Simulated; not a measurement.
# PBE against r2SCAN: SnTe, pressure −1 GPa

Base system: SnTe in the rock salt structure (space group Fm-3m, No. 225; a = 6.409 Å).

(Cell as relaxed with PBE.)

Levels (PAW): PBE (420 eV, no SOC); r2SCAN (500 eV, scalar-relativistic without spin-orbit coupling).

Each level relaxes its own structure.

```
base                      PBE    r2SCAN
-------------------  --------  --------
volume per atom      32.91 Å³  32.30 Å³
lattice parameter a   6.409 Å   6.370 Å
band gap              0.05 eV   0.13 eV
```

It is then changed as follows: a negative pressure, −1 GPa.

| quantity | PBE | r2SCAN |
|---|---|---|
| valley order (the lowest conduction-band minima on the path, energy above the VBM, named in the base's zone) | L along ⟨111⟩ 0.12 eV; a point along ⟨110⟩, about 0.6 Å⁻¹ from Γ 0.63 eV; a point along ⟨100⟩, about 0.3 Å⁻¹ from Γ 0.99 eV | L along ⟨111⟩ 0.20 eV; a point along ⟨110⟩, about 0.6 Å⁻¹ from Γ 0.68 eV; a point along ⟨100⟩, about 0.3 Å⁻¹ from Γ 0.98 eV |
| shift of the gap caused by the change | +0.07 eV | +0.07 eV |
| shortest interatomic distance | 3.233 Å | 3.211 Å |
| electron mass | 0.064 mₑ along k, 0.12 mₑ across (at L) | 0.091 mₑ along k, 0.13 mₑ across (at L) |

Both order the valleys alike; PBE's shortest interatomic distance lies 0.022 Å above r2SCAN's (0.7 %); the two agree on the shift of the gap caused by the change. Neither level is exact; r2SCAN is the comparison here, not a measurement.

Spin-orbit coupling is left out, and this matters for the sign of the gap shift: here the gap at L widens as the cell expands, as for a normal band order, whereas real rock salt SnTe has inverted bands at L, so that expansion first narrows its gap. Load acts through the strain it causes; cell and atoms are relaxed under it. Effective masses come from finite differences of ±0.01 Å⁻¹. Along k means along the line from Γ to the band edge. Whether these cells are dynamically stable was not tested. SnTe is a narrow-gap semiconductor in reality too, but the size of the gaps here depends on the functional and on the missing spin-orbit coupling.
